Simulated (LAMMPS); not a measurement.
Segregation of Cu to boundaries in Ni (fcc) at 0 K.

Computed with classical force field (static), pair style eam, the elements' _u3.eam files (universal-3 set of Foiles, Baskes and Daw), run in LAMMPS. Negative energies mean that Cu prefers the boundary site to the bulk. The share of binding sites leaves out weakly bound ones (about 0.05 eV or less), so 0 % doesn't mean that no site attracts Cu. It is taken over a limited number of sites nearest the boundary plane, which reach less deep into the grains where the boundary's repeat cell is larger, so shares of different boundaries can't be compared directly.

| boundary | strongest binding | binding sites | boundary energy |
|---|---|---|---|
| Σ11 symmetric tilt [1-10] (332) | -0.13 eV | 13 % | 1.03 J/m² |
| Σ17 symmetric tilt [001] (410) | -0.26 eV | 30 % | 1.35 J/m² |
| Σ17 symmetric tilt [1-10] (223) | -0.05 eV | 0 % | 0.908 J/m² |
| Σ21 symmetric tilt [111] (4-51) | -0.17 eV | 53 % | 1.15 J/m² |
| Σ27 symmetric tilt [1-10] (552) | -0.13 eV | 53 % | 1.23 J/m² |
| Σ3 symmetric tilt [1-10] (112) | -0.05 eV | 0 % | 0.862 J/m² |
| Σ37 symmetric tilt [001] (610) | -0.27 eV | 27 % | 1.24 J/m² |
| Σ39 symmetric tilt [111] (5-72) | -0.19 eV | 73 % | 1.32 J/m² |
| Σ51 symmetric tilt [1-10] (772) | -0.17 eV | 47 % | 1.21 J/m² |
| Σ65 symmetric tilt [001] (810) | -0.27 eV | 37 % | 1.12 J/m² |
| Σ89 symmetric tilt [001] (850) | -0.19 eV | 50 % | 1.25 J/m² |

Caution (row Σ27 symmetric tilt [1-10] (552)): the lowest energy was reached by under three starts, so a lower structure may have been missed.
